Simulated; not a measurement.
The parent structure is a 24-atom supercell of TiB2 (space group P6/mmm, No. 191) at its relaxed geometry.

```
TiB2
1.0
    6.03457     0.00000    -3.18495
   -3.01728     5.22609    -3.18495
    0.00000     0.00000     6.36990
Ti B
8 16
Direct
  0.00000   0.00000   0.00000
  0.00000   0.00000   0.50000
  0.00000   0.50000   0.25000
  0.00000   0.50000   0.75000
  0.50000   0.00000   0.25000
  0.50000   0.00000   0.75000
  0.50000   0.50000   0.00000
  0.50000   0.50000   0.50000
  0.16667   0.33333   0.50000
  0.16667   0.33333   0.00000
  0.16667   0.83333   0.75000
  0.16667   0.83333   0.25000
  0.66667   0.33333   0.75000
  0.66667   0.33333   0.25000
  0.66667   0.83333   0.50000
  0.66667   0.83333   0.00000
  0.33333   0.16667   0.50000
  0.33333   0.16667   0.00000
  0.33333   0.66667   0.75000
  0.33333   0.66667   0.25000
  0.83333   0.16667   0.75000
  0.83333   0.16667   0.25000
  0.83333   0.66667   0.50000
  0.83333   0.66667   0.00000
```

Method: Kohn–Sham DFT with the PBEsol functional, run with PAW and 420 eV plane waves, no SOC, earlier PAW set.

One neutral defect a cell, atoms relaxed at fixed cell.

One change was made to it. Results:

```tsv
quantity	base	after
pressure	0.0 GPa	-0.6 GPa
largest displacement of a host atom from its site in the perfect cell	–	0.04 Å
```

Q: What was done to the base?
A) Ca on a Ti site
B) H interstitial (started 1.59 Å from the nearest host atom)
C) B vacancy

A: C, B vacancy. For comparison, the pressure in the other runs: Ca on a Ti site gives 10.3 GPa; H interstitial (started 1.59 Å from the nearest host atom) gives 3.7 GPa.

The cell is small, so the values are those of an ordered compound at a high defect concentration; dilute-limit values will differ. All final runs are without spin polarisation.
